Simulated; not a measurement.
Take VN in the rock salt structure (space group Fm-3m, No. 225; a = 4.073 Å) as the base. Axes: x, y, z lie along the cube axes.

Level of theory: PBEsol (PAW; 420 eV plane waves; no spin-orbit coupling).

Before the change:

The band gap is zero and the pressure comes out as 0.0 GPa. The shortest interatomic distance comes out as 2.037 Å.

The change: the cell is stretched by 5.19 % along y with no lateral relaxation, atoms relaxed at fixed cell.

### Question
Estimate the effect on the band gap.

### Answer
The band gap remains zero.

### Question
What does the calculation give for the energy relative to the base after the change?

### Answer
The energy rises by 39 meV/atom.

### Question
What happens to the pressure?

### Answer
The pressure (mean of the normal stresses, compression positive) goes from zero to -13.9 GPa.

### Question
How does this affect the shortest interatomic distance?

### Answer
The shortest interatomic distance remains 2.037 Å.

Without a gap, meshes like the base's 20×20×20 leave anisotropic stresses uncertain by several tenths of a GPa, and small strain energies with them. The cells carry an imposed strain or load. Whether these cells are dynamically stable was not tested. Seeded moments were not kept for the base. The final runs are not spin-polarised.
